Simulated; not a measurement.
Consider InP in the zinc blende structure (space group F-43m, No. 216; a = 5.879 Å). Axes: x, y, z lie along the cube axes.

The values are results of an electronic-structure code, PBEsol, PAW, cutoff 420 eV, without spin-orbit coupling, not measurements.

Perturbation: the cell is stretched by 3.12 % along z with no lateral relaxation, atoms relaxed at fixed cell.

Q: Predict the stress tensor and what it implies for the stiffness.

A: Stress of the strained cell less that of the base (GPa, compression positive):
```
  -1.47    0.00    0.00
   0.00   -1.47    0.00
   0.00    0.00   -2.85
```

Then −Δσ_ii/ε with ε = 0.0312 gives secant stiffness values (nonlinear terms included at this strain): C33 ≈ 91 GPa, C13 ≈ 47 GPa and C23 ≈ 47 GPa.

As a check, the harmonic strain energy −½ V₀ Δσ:ε is 7.1 meV/atom; the computed energy rise is 7.2 meV/atom.

No phonon test of stability was made.
